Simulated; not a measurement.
The parent structure is a 30-atom supercell of PtS2 in the CdI2 type structure (space group P-3m1, No. 164; a = 3.5593 Å, c = 4.3847 Å; layered) at its relaxed geometry. At this level the layers are drawn much closer together than in real PtS2, and the host comes out metallic, whereas real PtS2 is a semiconductor.

Calculations: PBEsol-D3(BJ) (PAW; 420 eV plane waves; no spin-orbit coupling).

For the base:

| Property | Result |
|---|---|
| Mean distance from the defect site to its nearest host atoms | 2.37 Å |
| Pressure | 0.0 GPa |

One thing is altered: a neutral Hg on a Pt site, atoms relaxed at fixed cell, starting from a slightly rattled geometry.

Tabulated Pauling electronegativity and covalent radius: Pt 2.28, 1.36 Å; Hg 2.00, 1.32 Å.

Question: How does this affect the mean distance from the defect site to its nearest host atoms?

Answer: The mean distance from the defect site to its nearest host atoms grows by 0.18 Å, from 2.37 Å to 2.55 Å.

Question: Predict the new largest displacement of a host atom from its site in the perfect cell.

Answer: The largest displacement of a host atom from its site in the perfect cell amounts to 0.20 Å.

Question: How does this affect the pressure?

Answer: The pressure goes from zero to 1.9 GPa.

In so small a cell the defect repeats every few ångströms: this is an ordered compound, not a dilute defect. The final runs are not spin-polarised. The defect cell is not spin-polarised.
